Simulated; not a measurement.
Ti vacancy + 2 H in metastable anatase TiO2 (the name describes the start): one set of geometries, relaxed with PBE, evaluated (PAW, plane waves to 420 eV, 500 eV under r2SCAN) with PBE, r2SCAN.

Details: 108-site cell; 2×2×2 shifted k-points; start: the Ti site; 2 H on the vacancy's neighbours; no Hubbard U; not converged in cell size; relaxed from one start, so a lower configuration may exist; neutral state run only with zero total moment, so a triplet with its two holes aligned may lie lower; flagged in the runs: a host whose relaxation on this sampling wasn't shown to rest, a strain field that reaches the edge of the cell.

```csv
quantity,PBE,r2SCAN
host gap (eV),2.13,___
ε(+1/0) above the VBM (eV),not bound,not settled
ε(0/−1) above the VBM (eV),not bound,not settled
```

Q: Given the lower rungs, what does r2SCAN give?

A: 
- host gap (eV), r2SCAN: 2.50

"Not bound" means that the carrier spreads over host band states in this cell; a shallow level, bound over tens of ångströms, can't be resolved here. "Not settled" means that the neutral state ended with a level filled in part, so no level is read from it.

The program is a first-principles code.
